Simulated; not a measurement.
Starting geometry of a relaxation of a model of amorphous Si₃₀N₄₁Lu, as a machine-learned potential (CHGNet) left it. It is a model cell: composition and starting density were chosen by hand, and all elements were melted together.

```
CELL_PARAMETERS angstrom
      9.34493     0.00000     0.00000
      0.00000     9.34493     0.00000
      0.00000     0.00000     9.34493
ATOMIC_POSITIONS crystal
  Si 0.35470 0.47271 0.79583
  Si 0.52885 0.32573 0.09331
  Si 0.53526 0.65462 0.85371
  Si 0.01352 0.70270 0.01294
  Si 0.59484 0.52733 0.35719
  Si 0.74165 0.64526 0.62482
  Si 0.25819 0.52802 0.37662
  Si 0.02334 0.74365 0.34334
  Si 0.20193 0.29285 0.57653
  Si 0.49161 0.20590 0.66423
  Si 0.53814 0.00553 0.89562
  Si 0.14344 0.92684 0.92702
  Si 0.25832 0.75183 0.17493
  Si 0.41680 0.24933 0.36779
  Si 0.32793 0.14261 0.09608
  Si 0.79587 0.15811 0.74640
  Si 0.78913 0.76507 0.23734
  Si 0.20224 0.43585 0.07282
  Si 0.86723 0.31177 0.16182
  Si 0.27457 0.98831 0.65002
  Si 0.02432 0.20211 0.99293
  Si 0.99790 0.77829 0.76770
  Si 0.81765 0.98647 0.01518
  Si 0.78087 0.89432 0.54835
  Si 0.94065 0.45471 0.46196
  Si 0.03215 0.43296 0.79760
  Si 0.44740 0.72879 0.56251
  Si 0.32164 0.93816 0.34899
  Si 0.56061 0.79772 0.12865
  Si 0.66697 0.41281 0.86944
  N  0.71696 0.36188 0.04611
  N  0.34799 0.87754 0.52033
  N  0.62572 0.78445 0.57333
  N  0.50303 0.16243 0.49472
  N  0.15386 0.88230 0.75029
  N  0.33668 0.32109 0.10163
  N  0.41128 0.83827 0.21893
  N  0.54466 0.36490 0.27938
  N  0.17915 0.09262 0.99141
  N  0.90158 0.12309 0.11082
  N  0.94348 0.68414 0.17916
  N  0.40339 0.64190 0.72527
  N  0.07713 0.59018 0.42771
  N  0.65117 0.27887 0.74164
  N  0.19029 0.77233 0.01129
  N  0.95518 0.87411 0.93770
  N  0.90318 0.31935 0.34269
  N  0.24664 0.57119 0.19463
  N  0.87038 0.85097 0.38296
  N  0.16798 0.11381 0.56585
  N  0.26219 0.35066 0.41165
  N  0.64218 0.65543 0.22766
  N  0.49415 0.47522 0.92638
  N  0.32463 0.10460 0.27682
  N  0.94042 0.25683 0.83430
  N  0.98481 0.61065 0.85490
  N  0.35122 0.32937 0.68667
  N  0.75820 0.52590 0.48302
  N  0.69730 0.58193 0.79155
  N  0.71672 0.89609 0.13484
  N  0.42417 0.04782 0.75509
  N  0.52645 0.81250 0.94530
  N  0.82623 0.06660 0.58761
  N  0.15755 0.85732 0.29787
  N  0.04282 0.39442 0.61393
  N  0.72239 0.03084 0.86614
  N  0.50076 0.12865 0.03215
  N  0.87818 0.76896 0.64197
  N  0.19794 0.45631 0.88602
  N  0.03401 0.35993 0.08641
  N  0.42997 0.59517 0.43455
  Lu 0.98131 0.10396 0.41073
```

Level of theory: PBE, scalar-relativistic without spin-orbit coupling (plane waves to 420 eV, PAW). Sampling: the zone centre alone; Fermi-Dirac width 0.02 eV; no spin polarisation. The cell may change its volume and shape.

Neighbours within Si-Si 2.60 Å, Si-N 2.06 Å, Si-Lu 3.28 Å, N-N 1.70 Å, N-Lu 2.84 Å, Lu-Lu 4.11 Å count as bonded. Two cations that share two anions don't count as bonded, nor two that share one unless they lie closer than Si-Si 2.38 Å, Si-Lu 3.19 Å, Lu-Lu 4.00 Å.

Q: What does the relaxation do?

A: The energy falls by 20 meV/atom in 14 steps, and the largest force component goes from 0.74 to 0.020 eV/Å. The calculation finished and met its thresholds. The volume changes by +1.3 %, to 826.6 Å³ (the energy change holds a step of up to some meV/atom where a fresh plane-wave basis is taken at the new cell). Stress components of up to 0.0 GPa stay. Mean coordination at one set of cut-offs (metal atoms count anions alone where O, N, F or Cl are present): Si 4.03 to 4.03, N 3.02 to 3.02, Lu 4.00 to 4.00. A later run seeded with moments lost them.

Q: How do the atoms move (Å, apart from the cell's own change and a common shift)?

A: 
```csv
atom,dx,dy,dz
N53,-0.03,0.18,-0.05
Si2,0.07,-0.11,0.11
N67,0.03,-0.08,0.12
N40,0.03,0.04,-0.14
N68,0.06,-0.10,-0.06
Si30,-0.08,0.07,0.07
N36,0.08,0.00,-0.09
N62,-0.09,0.06,0.04
Si3,0.00,0.10,-0.07
Si18,0.09,0.01,-0.06
Si28,0.06,0.06,0.06
Lu72,-0.07,-0.03,0.06
N44,-0.02,-0.01,0.09
N37,0.04,0.08,0.02
N42,-0.02,0.06,-0.07
Si24,0.04,-0.07,0.02
N47,0.02,-0.02,-0.08
Si19,0.07,0.00,-0.04
N56,-0.06,-0.05,-0.01
N31,-0.03,0.06,0.04
Si6,-0.03,-0.07,0.03
Si21,0.05,0.00,-0.06
N70,0.07,0.03,-0.02
Si12,0.02,-0.06,0.04
N52,-0.03,0.06,0.03
N43,0.02,-0.01,-0.07
Si1,-0.04,0.06,-0.02
Si16,-0.05,-0.03,0.04
Si14,0.01,0.01,0.07
N45,-0.02,-0.05,0.04
Si22,-0.02,-0.06,0.01
Si20,-0.05,-0.04,0.02
Si26,0.00,-0.05,-0.04
N60,0.06,0.00,-0.02
Si8,0.06,-0.01,-0.03
Si15,0.01,-0.03,0.06
N33,0.02,-0.03,0.05
Si29,-0.01,0.06,0.00
N64,0.06,-0.01,0.00
Si4,-0.05,-0.03,0.01
N34,-0.04,0.00,0.05
N63,-0.02,-0.03,0.05
N35,-0.02,-0.01,0.05
N38,0.00,-0.04,0.04
Si23,-0.01,-0.03,-0.05
N32,-0.05,-0.02,0.02
Si11,-0.04,0.04,0.02
Si5,-0.01,0.05,-0.02
Si7,-0.02,-0.01,-0.05
N46,-0.01,-0.05,0.00
Si10,-0.04,0.02,0.02
N55,0.04,-0.02,-0.02
N49,0.04,-0.01,0.02
N54,0.01,0.05,0.01
Si25,-0.02,0.02,-0.04
N48,0.04,0.00,0.01
N57,-0.02,0.04,-0.02
Si17,0.03,0.02,-0.03
N71,0.02,0.01,-0.04
N50,-0.02,-0.04,0.00
N51,-0.03,0.00,0.02
N66,-0.03,-0.02,0.00
Si9,0.01,0.01,-0.04
N69,0.00,-0.03,-0.01
N41,0.00,0.01,-0.03
N59,-0.02,0.02,-0.02
N61,-0.01,0.03,0.01
N65,-0.02,0.01,-0.03
N39,0.01,-0.03,0.02
N58,0.00,0.01,-0.03
Si13,0.03,0.01,0.00
Si27,-0.02,0.01,-0.01
```
